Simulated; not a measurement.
**Predicting a run: zincblende GaP (F-43m), uniaxial stress along [111] (tension)**

Cell and atoms relaxed with PBEsol to each stress σ (compression positive); gaps by PBE with spin-orbit coupling, rigid bands (plane waves, PAW). Unloaded cell: a = b = c = 3.846 Å, α = β = γ = 60.00°.

```json
[
 {"σ (GPa)": "0", "strain along [111] (%)": "0", "gap (eV)": "1.555"},
 {"σ (GPa)": "-1.40", "strain along [111] (%)": "0.88", "gap (eV)": "1.531"},
 {"σ (GPa)": "-7.00", "strain along [111] (%)": "4.65", "gap (eV)": "1.255"},
 {"σ (GPa)": "-9.80", "strain along [111] (%)": "6.78", "gap (eV)": "1.022"}
]
```

Task: Fit E_g = 1.555 eV + aσ + bσ² and ε = cσ + dσ² to the loaded rows by least squares.

Result: a = 0.0131 eV/GPa, b = -0.00422 eV/GPa²; c = -0.602 %/GPa, d = 0.00907 %/GPa².

Task: One run was withheld, at σ = -4.20 GPa. Predict its gap and its strain along [111], then set them beside the run.

Result: E_g = 1.555 + (0.0131)(-4.20) + (-0.00422)(-4.20)² = 1.426 eV and ε = (-0.602)(-4.20) + (0.00907)(-4.20)² = 2.69 %. The run gave 1.427 eV and 2.71 %, misses of 0.001 eV and 0.02 percentage points.

Gaps are resolved to about 0.01 eV; third decimals are kept for the arithmetic. Every relaxation keeps the zincblende phase (space group R3m under this load), so a transition, a distortion that breaks the symmetry or fracture can't show.
